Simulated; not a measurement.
## Defect calculation: Pb vacancy + Br vacancy (V_Pb+V_Br) in orthorhombic CsPbBr3

Level of theory: PBE, PAW (plane waves to 420 eV). Cell: 80 sites, 2×1×2 repeats of a cell of 20 atoms; final energies on a 1×2×1 shifted mesh. Sites at the start: the Pb site; Br(2) 3.05 Å away. Finite-size correction: monopole term and site-potential alignment. Dielectric constants: PBE linear response of the host. Host gap at this level: 2.12 eV. These values are not converged in cell size to better than tenths of an eV.  Spin–orbit coupling is left out, which matters for these heavy elements. Each state is the lowest found from its start.

The name describes the start.

Charges with a result: 0, −1. Others weren't obtained, and one of them could lie lower, also by skipping a charge.

| charge | moment (μB) | point group | largest move off a lattice site (Å) | image correction with alignment (eV) | above the lowest spin state (eV) |
|---|---|---|---|---|---|
| 0* | quenched | – | 0.55 | – | 0.00 |
| 0* | quenched | – | 0.55 | – | 0.00 |
| −1 | not spin-polarised | C1 | 0.58 | 0.26 | 0.00 |
| −1 | 0.0 | C1 | 0.58 | 0.26 | 0.00 |

* At this level the carrier isn't localised at the defect: at charge 0 holes occupy the valence band. The cell then has an odd number of electrons, and its zero moment comes from a hole shared equally between both spins, not from paired electrons. Such a state is shallow or no state of the defect, and this cell gives it no level.

Point groups are those of the whole cell at tolerances of 0.03 and 0.1 Å ("near" where only the looser one holds); none is given for unsettled states.

Starting moments that weren't kept: charge 0 began with 3 μB and ended with 0.0; charge 0 began with 1 μB and ended with 0.0; charge −1 began with 2 μB and ended with 0.0.

Flagged in the runs: a host whose relaxation on this sampling wasn't shown to rest, a strain field that reaches the edge of the cell.

All states together cost about 2.9 core-hours (a rough figure).
